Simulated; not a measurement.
The reference is Ag$_{2}$S in the anti-fluorite structure (space group Fm-3m, No. 225; a = 6.090 Å; a model cell, its experimental status unchecked). Axes: x, y, z lie along the cube axes.

The values are results of plane-wave PAW DFT at the PBEsol level (unnamed code 420 eV), spin-orbit coupling left out, earlier PAW set, not measurements.

Base values:

The volume per atom is 18.82 Å³. The pressure is 0.0 GPa.

Modification: biaxial strain −0.97 %, plane normal [110], relaxed out of plane (Cartesian); in-plane vectors clamped, the third vector and the atoms free.

Problem. What happens to the volume per atom, energy relative to the base and pressure?

Solution. The volume per atom decreases by 0.11 Å³, from 18.82 Å³ to 18.71 Å³; the energy goes up by 0.8 meV/atom; the pressure (mean of the normal stresses, compression positive) goes from zero to 0.5 GPa.

Stability against distortions was not tested. All final runs are without spin polarisation. Gaps under 0.05 eV, about the width of the smearing, are given as zero. This is not the structure that Ag2S has at room temperature and ambient pressure.
